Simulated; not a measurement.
Structures of equal composition on the (115) surface of silicon: 2 pairs of surface atoms bonded, Ge on all surface atoms, H on every dangling bond; 2 pairs of surface atoms bonded, Ge on all atoms bonded under the surface atoms, H on every dangling bond. The slabs share one bottom face, and each structure is named by its start. These are constructed structures in small cells; real faces may alloy, dewet or reconstruct in larger ones, and not all known structures of the face are among them. Slabs of about 16 Å, Fermi-Dirac smearing of 0.025 eV. Bottom of the slabs: built like the top, H on every dangling bond, free. Relaxed from the named starts with such symmetry as they have, on meshes of like density; energies extrapolated to zero smearing; spin only where a row says so; no spin-orbit coupling, no U. Brackets mark spin-polarised runs, whose order is one that fits the cell. Where a second, spin-polarised start was run, the lower counts.

Method: PBE (plane waves to 420 eV, PAW).

**Question.** Put the candidates in order of energy per 1x1 cell, lowest first, for PBE.

**Answer.** 2 pairs of surface atoms bonded, Ge on all atoms bonded under the surface atoms, H on every dangling bond (0.000 eV), 2 pairs of surface atoms bonded, Ge on all surface atoms, H on every dangling bond (0.255 eV, gap 1.20 eV on the mesh)
